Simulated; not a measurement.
# PBE against r2SCAN: RuO2

Take RuO₂ in the rutile structure (space group P4_2/mnm, No. 136; a = 4.523 Å, c = 3.119 Å) as the base.

(Cell as relaxed with PBE.)

Levels (PAW): PBE (420 eV, no spin-orbit coupling); r2SCAN (500 eV, no SOC).

Each level relaxes its own structure.

```csv
quantity,PBE,r2SCAN
volume per atom,10.64 Å³,10.39 Å³
lattice parameter a,4.523 Å,4.480 Å
lattice parameter c,3.119 Å,3.107 Å
band gap,zero,zero
```

PBE's volume per atom lies 0.244 Å³ above r2SCAN's (2.3 %); PBE's lattice parameter a lies 0.043 Å above r2SCAN's (1.0 %); PBE's lattice parameter c lies 0.012 Å above r2SCAN's (0.4 %); the two agree on the band gap. Neither level is exact; r2SCAN is the comparison here, not a measurement.

No phonon test of stability was made. With r2SCAN, seeded moments were not kept. No Hubbard U is applied; RuO₂ is a metal in experiment too, but adding a U can bring out magnetic order in the calculation. The final runs are not spin-polarised.
